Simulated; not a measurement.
# Pressure series in VO2

The parent structure is VO$_{2}$ in the rutile structure (space group P4_2/mnm, No. 136; a = 4.536 Å, c = 2.802 Å; ferromagnetic).

Cell and atoms are relaxed at each pressure.

Computed with PBEsol, PAW, 420 eV (without spin-orbit coupling).

Notes on the quantities. enthalpy: H = E + PV relative to the base's energy.

```
case              volume per atom       enthalpy
----------------  ---------------  -------------
base                      9.61 Å³              –
pressure −2 GPa           9.69 Å³  -0.12 eV/atom
pressure −1 GPa           9.65 Å³  -0.06 eV/atom
pressure 0.3 GPa          9.60 Å³  +0.02 eV/atom
pressure 0.7 GPa          9.58 Å³  +0.04 eV/atom
pressure 1.5 GPa          9.55 Å³  +0.09 eV/atom
pressure 3 GPa            9.50 Å³  +0.18 eV/atom
pressure 5 GPa            9.43 Å³  +0.30 eV/atom
pressure 7.5 GPa                …  +0.44 eV/atom
pressure 10 GPa           9.26 Å³  +0.59 eV/atom
```

### Question
Fill in the withheld entries from the trend.

### Answer

- pressure 7.5 GPa, volume per atom: 9.34 Å³

The magnetic state is the one reached from the starting moments; the real material's order can differ, and small cells can't hold many antiferromagnetic ones. Load acts through the strain it causes; cell and atoms are relaxed under it. Whether these cells are dynamically stable was not tested. No other phases were tried under pressure. No Hubbard U is applied, and correlation can decide whether such a compound is a metal. The base started in P2_1/c and relaxed to P4_2/mnm at this level.
